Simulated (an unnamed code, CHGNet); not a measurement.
## MgCl2 (R-3m, No. 166): properties by level of theory

| level (code) | lattice constant a (Å) | lattice parameter c (Å) |
|---|---|---|
| CHGNet 0.3.0 | 3.708 | 19.068 |
| PBE-D3(BJ) (unnamed code) | 3.624 | 17.617 |
| PBE-D4 (unnamed code) | 3.634 | 17.770 |
| HSE06 (unnamed code) | 3.648 | 20.095 |

Caveats: the relaxation could not lower the start's symmetry, so the cell can be a saddle point above a distorted one (CHGNet 0.3.0, PBE-D3(BJ), PBE-D4, HSE06). The unnamed code's density-functional and Hartree–Fock values are scalar-relativistic unless marked +SOC, with PAW data made under PBE.

Computed values are for the static lattice.

The unnamed code is a quantum-chemistry and plane-wave program.
